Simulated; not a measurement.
Consider a 16-atom cell of (Al,Ga)(P,As) started in the zinc blende structure, site fractions Al 0.500, Ga 0.500, P 0.250, As 0.750, short-range order in the first shell 0.00 on the Al/Ga sites and -0.11 on the P/As sites (0 is random, a negative value favours unlike neighbours), space group Imm2 at the end, an ordered arrangement that its symmetry holds. Its start:

```yaml
crystal:
  lattice:
    - [0.00000, 5.67558, 5.67558]
    - [5.67654, 0.00150, 5.67408]
    - [5.67654, 5.67408, 0.00150]
  atoms:
    - { symbol: Ga, position: [0.99889, 0.00209, 0.00014] }
    - { symbol: Al, position: [0.98382, 0.00459, 0.50459] }
    - { symbol: Ga, position: [0.98529, 0.50390, 0.00390] }
    - { symbol: Ga, position: [0.99889, 0.50014, 0.50209] }
    - { symbol: Al, position: [0.50843, 0.99393, 0.98921] }
    - { symbol: Al, position: [0.50701, 0.00459, 0.50459] }
    - { symbol: Ga, position: [0.50690, 0.50390, 0.00390] }
    - { symbol: Al, position: [0.50843, 0.48921, 0.49393] }
    - { symbol: As, position: [0.13104, 0.12164, 0.12747] }
    - { symbol: As, position: [0.12927, 0.12073, 0.62073] }
    - { symbol: As, position: [0.12563, 0.62437, 0.12437] }
    - { symbol: As, position: [0.13104, 0.62747, 0.62164] }
    - { symbol: As, position: [0.61984, 0.12164, 0.12747] }
    - { symbol: P, position: [0.62305, 0.12695, 0.62695] }
    - { symbol: P, position: [0.62264, 0.62736, 0.12736] }
    - { symbol: As, position: [0.61984, 0.62747, 0.62164] }
```

The mixing enthalpy is taken against the end members in the zinc blende type, relaxed in the same cell and mesh.

Method: PBE (plane waves to 420 eV, PAW). No spin–orbit coupling; PBE gaps are too small against experiment. Its k-point mesh 4×4×4, Fermi–Dirac width 0.01 eV.

```
end member  weight  volume per atom (Å³)  PBE gap (eV)
----------  ------  --------------------  ------------
AlP          0.125                 20.91          1.63
AlAs         0.375                 23.52          1.51
GaP          0.125                 20.88          1.57
GaAs         0.375                 23.70          0.16
```

Q: Predict the alloy's volume, bond lengths, mixing enthalpy and gap.

A: 
| Property | Value |
|---|---|
| volume per atom | 22.88 Å³ |
| As–Ga bonds | 2.471 Å on average, from 2.464 to 2.480 (14) |
| Al–As bonds | 2.476 Å on average, from 2.470 to 2.485 (10) |
| Al–P bonds | 2.417 Å on average, from 2.406 to 2.423 (6) |
| Ga–P bonds | 2.416 Å on average, from 2.416 to 2.416 (2) |
| mixing enthalpy per site of the first mixed sublattice | 11 meV |
| departure of the mean lattice parameter from Vegard's line | under 0.15 %, inside the noise of the relaxations |
| PBE gap over the mesh and listed points off it | 0.91 eV |
